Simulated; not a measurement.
Consider a periodic stack without vacuum, hcp Ru (1 0 0) on germanium (0 0 1), P on 2 of 2 substrate sites at each interface (film strained to the substrate, started from cuts of the bulks and a machine-learned relaxation): substrate slab Ge20P4, film Ru24, surface cells [[-2, 0], [-1, -1]] and [[3, 0], [0, 1]], film strained by -5.1 and -0.2 %, outermost planes Ge/Ge and Ru/Ru as cut, which need not be the usual terminations and can put a slab off its formula. Its start:

```yaml
crystal:
  lattice:
    - [8.14587, 0.00000, -0.01981]
    - [0.00000, 4.07294, 0.04078]
    - [-0.75558, -0.36970, 26.31132]
  atoms:
    - { symbol: Ge, position: [0.55061, 0.21769, 0.06790] }
    - { symbol: Ge, position: [0.87802, 0.21097, 0.07190] }
    - { symbol: P, position: [0.82883, 0.72633, 0.98731] }
    - { symbol: P, position: [0.21248, 0.75388, 0.99900] }
    - { symbol: Ge, position: [0.73691, 0.66672, 0.17882] }
    - { symbol: Ge, position: [0.23772, 0.66570, 0.16793] }
    - { symbol: Ge, position: [0.49374, 0.71552, 0.11901] }
    - { symbol: Ge, position: [0.96951, 0.70984, 0.12081] }
    - { symbol: Ge, position: [0.49884, 0.15096, 0.28244] }
    - { symbol: Ge, position: [0.01700, 0.14744, 0.28173] }
    - { symbol: Ge, position: [0.75120, 0.16486, 0.23231] }
    - { symbol: Ge, position: [0.25198, 0.16353, 0.22314] }
    - { symbol: Ge, position: [0.77003, 0.65384, 0.39140] }
    - { symbol: Ge, position: [0.26704, 0.66128, 0.39157] }
    - { symbol: Ge, position: [0.51261, 0.65125, 0.33720] }
    - { symbol: Ge, position: [0.01560, 0.64789, 0.33640] }
    - { symbol: Ge, position: [0.52036, 0.19997, 0.49680] }
    - { symbol: Ge, position: [0.01916, 0.20436, 0.50261] }
    - { symbol: Ge, position: [0.77079, 0.15933, 0.44592] }
    - { symbol: Ge, position: [0.25870, 0.16405, 0.44590] }
    - { symbol: P, position: [0.75944, 0.25663, 0.63312] }
    - { symbol: P, position: [0.37601, 0.20336, 0.62456] }
    - { symbol: Ge, position: [0.44707, 0.70158, 0.54569] }
    - { symbol: Ge, position: [0.01591, 0.71310, 0.55745] }
    - { symbol: Ru, position: [0.55088, 0.25458, 0.69465] }
    - { symbol: Ru, position: [0.88928, 0.24880, 0.71191] }
    - { symbol: Ru, position: [0.19190, 0.23807, 0.68954] }
    - { symbol: Ru, position: [0.59963, 0.76223, 0.62631] }
    - { symbol: Ru, position: [0.92507, 0.74742, 0.64433] }
    - { symbol: Ru, position: [0.25015, 0.71012, 0.61877] }
    - { symbol: Ru, position: [0.35625, 0.25105, 0.78325] }
    - { symbol: Ru, position: [0.70243, 0.25129, 0.79590] }
    - { symbol: Ru, position: [0.05081, 0.24926, 0.80401] }
    - { symbol: Ru, position: [0.37932, 0.75113, 0.72116] }
    - { symbol: Ru, position: [0.71544, 0.75198, 0.73273] }
    - { symbol: Ru, position: [0.07525, 0.74721, 0.74117] }
    - { symbol: Ru, position: [0.20278, 0.25378, 0.89894] }
    - { symbol: Ru, position: [0.50960, 0.25082, 0.88146] }
    - { symbol: Ru, position: [0.86567, 0.25012, 0.88971] }
    - { symbol: Ru, position: [0.22508, 0.75147, 0.83742] }
    - { symbol: Ru, position: [0.52920, 0.75149, 0.81806] }
    - { symbol: Ru, position: [0.87790, 0.75035, 0.82667] }
    - { symbol: Ru, position: [0.03094, 0.26098, 0.99527] }
    - { symbol: Ru, position: [0.35636, 0.25293, 0.99676] }
    - { symbol: Ru, position: [0.68637, 0.23256, 0.98476] }
    - { symbol: Ru, position: [0.03345, 0.75321, 0.92678] }
    - { symbol: Ru, position: [0.38715, 0.75424, 0.93051] }
    - { symbol: Ru, position: [0.69137, 0.74849, 0.91086] }
```

The start was prepared with a machine-learned potential, and the result is one local minimum, with the in-plane cell held and forces under 0.04 eV/Å; the film can end far from its bulk form.

Computed with PBE (plane waves to 420 eV, PAW). Scalar-relativistic, without spin–orbit coupling; the runs are not spin-polarised; PBE gaps are too small against experiment. Its k-point mesh 3×6×1, Fermi–Dirac width 0.05 eV.

**Question.** Predict the relaxed interface.

**Answer.** The interface area comes out as 33.2 Å², the period is 26.44 Å and the gaps between the outermost planes at the two interfaces comes out as -0.18 and -0.18 Å. The P–Ru contacts across the interfaces within 1.22 times the sum of covalent radii comes out as 24, mean 2.44 Å and the Ge–Ru contacts across the interfaces within 1.22 times the sum of covalent radii comes out as 8, mean 2.50 Å.
